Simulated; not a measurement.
Starting geometry of a relaxation of a model of amorphous IGZO (In15Ga15Zn15O60), as a machine-learned potential (CHGNet) and a short ab initio anneal left it, thermal displacements included (the thermostat lags, so the frame can be far hotter than the set 300 K). It is a model cell: composition and starting density were chosen by hand, and all elements were melted together.

```
GaInZnO4
1.0
   11.10145     0.00000     0.00000
    0.00000    11.10145     0.00000
    0.00000     0.00000    11.10145
In Ga Zn O
15 15 15 60
Direct
  0.24287   0.41135   0.69494
  0.49558   0.19815   0.22693
  0.80645   0.21592   0.19909
  0.20793   0.87516   0.88667
  0.00877   0.97538   0.18183
  0.53990   0.68347   0.35131
  0.08600   0.17634   0.61450
  0.26568   0.07290   0.04492
  0.25078   0.07760   0.39338
  0.75976   0.30791   0.48865
  0.35403   0.87541   0.57502
  0.02425   0.21503   0.97361
  0.34187   0.42577   0.41071
  0.10144   0.29699   0.27997
  0.66087   0.83776   0.59775
  0.52903   0.32143   0.64334
  0.90382   0.72136   0.90744
  0.36879   0.64409   0.06610
  0.34995   0.36093   0.09054
  0.04826   0.52477   0.45637
  0.56353   0.06963   0.48462
  0.52249   0.53446   0.90790
  0.47694   0.59900   0.63238
  0.59682   0.44800   0.21204
  0.27233   0.83056   0.24223
  0.78350   0.44984   0.97119
  0.84532   0.23801   0.76964
  0.78968   0.58374   0.38364
  0.86953   0.02133   0.49353
  0.73603   0.94152   0.27185
  0.12748   0.57012   0.00013
  0.90423   0.96867   0.82513
  0.97953   0.46887   0.74275
  0.72899   0.53921   0.70533
  0.69725   0.71836   0.10488
  0.52981   0.92848   0.10028
  0.31834   0.15722   0.72534
  0.08787   0.82362   0.41925
  0.18307   0.66454   0.70286
  0.52066   0.06209   0.79628
  0.60085   0.26106   0.95218
  0.73618   0.02588   0.00066
  0.59268   0.80395   0.86982
  0.96032   0.69508   0.18717
  0.95992   0.76533   0.63850
  0.73164   0.38212   0.10559
  0.38512   0.31895   0.55861
  0.88148   0.60453   0.75622
  0.14485   0.10303   0.22812
  0.62380   0.70802   0.72796
  0.02479   0.96785   0.48919
  0.97563   0.13577   0.78941
  0.90513   0.35541   0.89365
  0.71288   0.14816   0.86851
  0.05969   0.43929   0.59590
  0.70471   0.68004   0.47966
  0.20440   0.26436   0.05400
  0.94878   0.62581   0.35435
  0.47725   0.24285   0.79087
  0.87067   0.08314   0.07611
  0.34718   0.93984   0.14117
  0.82645   0.90976   0.63729
  0.27503   0.79908   0.71583
  0.61143   0.82563   0.22278
  0.62413   0.20126   0.55675
  0.34441   0.30530   0.24666
  0.42310   0.50326   0.78093
  0.76438   0.62124   0.98936
  0.79212   0.85641   0.93448
  0.51895   0.96994   0.64188
  0.24681   0.05845   0.58740
  0.49741   0.48731   0.34347
  0.63411   0.05234   0.16797
  0.65280   0.27305   0.29670
  0.15505   0.46369   0.35686
  0.99370   0.64514   0.03051
  0.27509   0.51474   0.06794
  0.67748   0.59503   0.24075
  0.95867   0.30665   0.14617
  0.10237   0.79573   0.25046
  0.32783   0.53948   0.57658
  0.38106   0.70205   0.23127
  0.60785   0.47176   0.60610
  0.26766   0.88005   0.40650
  0.02087   0.82006   0.80696
  0.48356   0.74537   0.53170
  0.26088   0.74956   0.99905
  0.15897   0.52893   0.81529
  0.08896   0.68682   0.54714
  0.86795   0.86326   0.19061
  0.89302   0.16661   0.54932
  0.51514   0.68333   0.97902
  0.18526   0.25213   0.76367
  0.32111   0.02747   0.85572
  0.85193   0.06558   0.32455
  0.81427   0.36298   0.66498
  0.42865   0.20842   0.05442
  0.66512   0.95133   0.41976
  0.49945   0.45963   0.06520
  0.15534   0.23923   0.44143
  0.85148   0.42080   0.38205
  0.65070   0.42756   0.85271
  0.54693   0.95129   0.92982
  0.08874   0.00545   0.98381
  0.44153   0.10399   0.37461
```

Computed with PBE, scalar-relativistic without spin-orbit coupling (plane waves to 420 eV, PAW). Sampling: the zone centre alone; Fermi-Dirac width 0.02 eV; no spin polarisation. The cell may change its volume and shape.

Neighbours within In-In 3.12 Å, In-Ga 2.90 Å, In-Zn 2.90 Å, In-O 2.76 Å, Ga-Ga 2.68 Å, Ga-Zn 2.68 Å, Ga-O 2.34 Å, Zn-Zn 2.68 Å, Zn-O 2.38 Å, O-O 1.58 Å count as bonded. Two cations that share two anions don't count as bonded, nor two that share one unless they lie closer than In-In 3.04 Å, In-Ga 2.82 Å, In-Zn 2.82 Å, Ga-Ga 2.61 Å, Ga-Zn 2.61 Å, Zn-Zn 2.61 Å.

Question: What does the relaxation do?

Answer: The energy falls by 119 meV/atom in 15 steps, and the largest force component goes from 2.92 to 0.014 eV/Å. The run converged. The volume changes by -0.5 %, to 1361.7 Å³ (the energy change holds a step of up to some meV/atom where a fresh plane-wave basis is taken at the new cell). Stress components of up to 0.0 GPa stay. Mean coordination at one set of cut-offs (metal atoms count anions alone where O, N, F or Cl are present): In 5.47 to 5.67, Ga 4.33 to 4.47, Zn 3.87 to 4.20, O 3.42 to 3.58.

Question: Which 12 atoms move most, and how (Å, apart from the cell's own change and a common shift)?

Answer: 
| atom | dx | dy | dz |
|---|---|---|---|
| In9 | -0.65 | -0.32 | 0.44 |
| In7 | -0.55 | 0.61 | 0.06 |
| O101 | 0.18 | 0.42 | 0.54 |
| Zn31 | 0.34 | 0.29 | -0.44 |
| O80 | 0.12 | 0.41 | -0.32 |
| O61 | 0.28 | 0.35 | 0.29 |
| Ga27 | -0.40 | 0.16 | 0.31 |
| O105 | 0.05 | -0.38 | 0.36 |
| O69 | 0.06 | 0.00 | -0.50 |
| Zn44 | 0.41 | 0.12 | -0.26 |
| Zn39 | 0.10 | -0.03 | -0.47 |
| In2 | -0.01 | -0.39 | 0.28 |
